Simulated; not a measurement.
## Several settings converged on Cl (Cm, 4 atoms in the cell)

```xyz
4
Lattice="2.2467 -3.1294 0.0000 2.2467 3.1294 0.0000 0.0000 0.0000 8.2848" Properties=species:S:1:pos:R:3 pbc="T T T"
Cl     3.9407     0.0000     7.4814
Cl     2.7994     0.0000     3.2891
Cl     1.6940     0.0000     4.9957
Cl     0.5527     0.0000     0.8533
```

Base method: PBEsol, default PAW files made with PBE (plane waves).

Base settings: basis.ecutwfc = 420 eV; kpoints.mp_grid.grid = 7 7 3; hamiltonian.xc = pbesol; hamiltonian.pseudopotentials = {kind: paw} (the program's default PAW files); scf.occupations.method = fermi_dirac; scf.occupations.width = 0.01 eV.

The count of work is k-points × plane waves × bands × iterations; it is no time. Core times come from one kind of shared machine, to one figure; runs under 30 s give none.

**The cutoff for other potential files**

Level: DFT, PBEsol, plane waves, harder PAW files (source: dft) made with PBE.

In this ladder: hamiltonian.pseudopotentials = {kind: paw, source: dft}.

The second cell is the first with its lattice scaled by 0.98.

The mesh stays at the base's, so the ladder's end is converged at best in this setting alone.

The first pressure column holds the program's estimate of the finite-basis (Pulay) stress; the other is without it. From 295 to 460 eV the estimate brings the pressure no closer to the last step's here.

Only quantities that move along the ladder and can be compared are tabulated.

```tsv
basis.ecutwfc	free energy less the last step's (meV/atom)	energy of the compressed cell less the first (meV/atom)	pressure (GPa)	pressure without the Pulay estimate (GPa)	largest difference of a force vector from the last step's (eV/Å)	count of work / last
295 eV	32.53	5.12	-0.40	-0.99	0.162	0.11
365 eV	13.27	3.44	-0.54	-0.73	0.090	0.14
460 eV	4.11	2.04	-0.66	-0.75	0.027	0.20
560 eV	1.08	1.53	-0.70	-0.73	0.003	0.28
660 eV	0.30	1.45	-0.71	-0.71	0.000	0.35
790 eV	0.16	1.45	-0.71	-0.71	0.000	0.46
990 eV	0.06	1.45	-0.71	-0.71	0.000	0.65
1320 eV	0.00	1.45	-0.71	-0.71	0.000	1.0
```

Coarsest basis.ecutwfc that holds the pressure without the Pulay estimate within 0.1 GPa of the last step, with all finer ones: 365 eV, at 0.14 of the last step's count of work; the step before is off by 0.28 GPa.

Coarsest basis.ecutwfc that holds the forces within 0.02 eV/Å of the last step, with all finer ones: 560 eV, at 0.28 of the last step's count of work; the step before is off by 0.027 eV/Å.

Coarsest basis.ecutwfc that holds the free energy within 0.5 meV/atom of the last step, with all finer ones: 660 eV, at 0.35 of the last step's count of work; the step before is off by 1.1 meV/atom.

The energy difference between the two cells stays within 1 meV/atom of the last step's from 460 eV on, the total only from 660 eV on: much of the error is common to both cells and cancels.

**The relaxed cell against the cutoff**

On Cl (Cmce, 4 atoms in the cell): atoms on their sites.

In this ladder: relax = cell and atoms.

The mesh stays at the base's, so the ladder's end is converged at best in this setting alone.

Only quantities that move along the ladder and can be compared are tabulated.

| basis.ecutwfc | relaxed volume (Å³/atom) | relaxation steps | core time / last (rough) |
|---|---|---|---|
| 210 eV | 26.206 | 60 | 0.5 |
| 250 eV | 26.869 | 33 | 0.4 |
| 295 eV | 26.564 | 18 | 0.3 |
| 355 eV | 26.686 | 15 | – |
| 420 eV | 26.704 | 11 | 0.4 |
| 505 eV | 26.974 | 12 | 0.3 |
| 630 eV | 26.955 | 12 | 0.7 |
| 840 eV | 26.961 | 12 | 1 |

Coarsest basis.ecutwfc that holds the relaxed volume within 0.135 Å³/atom of the last step, with all finer ones: 505 eV, at about 0.3 of the last step's time; the step before is off by 0.26 Å³/atom.

At the lowest cutoff the cell relaxes to a volume 2.8 % smaller than at the highest. The program relaxes on a stress corrected for the finite basis.

On the base run: the starting cell has typed, rounded lattice constants, without a prior relaxation at this level. Its lattice was rescaled by up to half a per cent. One atom was moved a little off its site on purpose.

Keys are those of the program.
